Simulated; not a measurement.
Cell of rutile TiO2 (0 0 1) on zinc-blende InSb (0 0 1) (film strained to the substrate, started from cuts of the bulks and a machine-learned relaxation; metallic at this level, with no gap by band count; slabs In4Sb4 and Ti8O16, which can lie off the formulas), relaxed at this level with a, b, gamma of the cell held:

```xyz
32
Lattice="4.6917 0.0031 0.1286 0.0019 4.6899 -0.1829 1.4967 -0.6467 24.9343" Properties=species:S:1:pos:R:3 pbc="T T T"
In     4.5874     3.9532     5.6763
In     2.4784     2.8951     1.6449
In     6.2499     4.1461    11.5629
In     1.8611     1.7339     9.0659
Sb     3.7032     1.5716     4.2479
Sb     0.4603     5.2333     1.6737
Sb     4.1585     1.7278    10.9680
Sb     2.1452     4.0134     7.3216
Ti     1.6471    -0.1169    14.9926
Ti     4.0075     2.1659    14.0004
O      3.0332     3.1601    15.1540
O      5.3889     3.5288    13.7023
O      2.6075     0.8051    13.7549
O      4.8838     1.2787    15.2857
Ti     1.5086    -0.0249    18.0197
Ti     3.8920     2.2915    16.9296
O      2.9328     3.2577    18.1391
O      5.3225     3.6890    16.6930
O      2.4765     0.8528    16.7083
O      4.7789     1.4093    18.2657
Ti     1.4428     0.0882    20.9904
Ti     3.8169     2.3899    19.9115
O      2.8490     3.3757    21.1245
O      5.2423     3.8142    19.6632
O      2.3958     0.9679    19.6994
O      4.7061     1.5231    21.2502
Ti     1.3359     0.2340    23.9036
Ti     3.7197     2.5321    22.9580
O      2.7027     3.5507    24.0315
O      5.1265     3.9324    22.6442
O      2.3161     1.1125    22.6754
O      4.6584     1.6140    24.3112
```

Calculation: PBE (plane waves to 420 eV, PAW). No spin–orbit coupling; the runs are not spin-polarised. Its k-point mesh 5×5×1, Fermi–Dirac width 0.05 eV.

**Question.** Give the plane-averaged electrostatic potential energy of an electron along the normal (the smooth PAW potential), about its mean over the cell.

**Answer.** 
| z (Å) | V (eV) |
|---|---|
| 0.000 | 5.22 |
| 0.276 | 6.19 |
| 0.552 | 5.63 |
| 0.828 | 3.53 |
| 1.104 | -0.11 |
| 1.380 | -3.20 |
| 1.656 | -4.62 |
| 1.932 | -4.38 |
| 2.208 | -2.50 |
| 2.484 | 0.61 |
| 2.760 | 3.61 |
| 3.036 | 5.08 |
| 3.312 | 4.70 |
| 3.588 | 3.41 |
| 3.864 | 2.36 |
| 4.140 | 1.79 |
| 4.416 | 1.58 |
| 4.692 | 1.57 |
| 4.968 | 1.29 |
| 5.244 | 0.90 |
| 5.520 | 0.52 |
| 5.796 | 0.59 |
| 6.072 | 1.27 |
| 6.348 | 2.31 |
| 6.624 | 2.68 |
| 6.900 | 2.18 |
| 7.176 | 1.73 |
| 7.452 | 1.60 |
| 7.728 | 1.76 |
| 8.004 | 2.19 |
| 8.280 | 2.32 |
| 8.556 | 1.68 |
| 8.832 | 0.88 |
| 9.108 | 0.71 |
| 9.384 | 1.25 |
| 9.660 | 2.41 |
| 9.936 | 3.20 |
| 10.212 | 2.42 |
| 10.488 | 0.92 |
| 10.764 | -1.06 |
| 11.040 | -3.01 |
| 11.316 | -3.73 |
| 11.592 | -2.73 |
| 11.868 | -0.35 |
| 12.144 | 2.40 |
| 12.558 | 5.40 |
| 12.834 | 5.59 |
| 13.110 | 3.48 |
| 13.386 | -0.96 |
| 13.662 | -4.04 |
| 13.938 | -4.17 |
| 14.214 | -2.68 |
| 14.490 | -1.77 |
| 14.766 | -3.43 |
| 15.042 | -4.50 |
| 15.318 | -3.20 |
| 15.594 | 0.58 |
| 15.870 | 4.07 |
| 16.146 | 2.10 |
| 16.422 | -1.94 |
| 16.698 | -4.21 |
| 16.974 | -3.55 |
| 17.250 | -1.65 |
| 17.526 | -1.34 |
| 17.802 | -3.29 |
| 18.078 | -4.40 |
| 18.354 | -2.75 |
| 18.630 | 1.12 |
| 18.906 | 4.06 |
| 19.182 | 1.26 |
| 19.458 | -2.62 |
| 19.734 | -4.33 |
| 20.010 | -3.27 |
| 20.286 | -1.37 |
| 20.562 | -1.65 |
| 20.838 | -3.52 |
| 21.114 | -4.21 |
| 21.390 | -1.98 |
| 21.666 | 2.09 |
| 21.942 | 4.26 |
| 22.218 | 0.91 |
| 22.494 | -2.92 |
| 22.770 | -4.35 |
| 23.046 | -3.45 |
| 23.322 | -1.95 |
| 23.598 | -2.73 |
| 23.874 | -4.05 |
| 24.150 | -3.88 |
| 24.426 | -0.90 |
| 24.702 | 3.55 |
